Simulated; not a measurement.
Consider PbI₂ in the CdI2 type structure (space group P-3m1, No. 164; a = 4.440 Å, c = 6.742 Å; layered).

One thing is altered: a fraction x = 0.5 of the Pb sites is given to Si, ordered in a cell of 6 atoms (starting symmetry C2/m) and fully relaxed.

The other end (x = 1) is SiI₂ in the CdI2 type structure (space group P-3m1, No. 164; a hypothetical phase, not in the database extracts checked): 30.70 Å³/atom, gap 1.25 eV; this end may not be an ambient phase.

Levels (PAW, earlier PAW set): PBEsol-D3(BJ) (420 eV, scalar-relativistic without spin-orbit coupling); PBEsol+SOC (420 eV, with spin-orbit coupling).

The geometry is relaxed with PBEsol-D3(BJ).

| Property | Value |
|---|---|
| PBEsol-D3(BJ) width of the top valence band | 1.01 eV |
| PBEsol-D3(BJ) band gap | 1.46 eV |
| PBEsol-D3(BJ) gap character | direct at Y₂ |

Question: Predict the width of the top valence band, band gap and gap character from PBEsol+SOC.

Answer: The width of the top valence band remains 1.01 eV; the band gap shrinks by 0.33 eV (1.46 eV → 1.13 eV); the gap character (in this cell's own zone, which can be folded) is still direct at Y₂.

Single points use the geometry relaxed with PBEsol-D3(BJ). Differences between runs with and without spin-orbit coupling are approximate. Each cell is one ordered arrangement of few atoms, which overstates ordering effects compared with a random alloy. Spin-orbit coupling, missing from the scalar runs, can matter with I and Pb. Whether these cells are dynamically stable was not tested. The program warned that a D3 coordination switch lies within reach, so dispersion energies are less smooth here. Labels are those of the standard path for the cell's own space group.
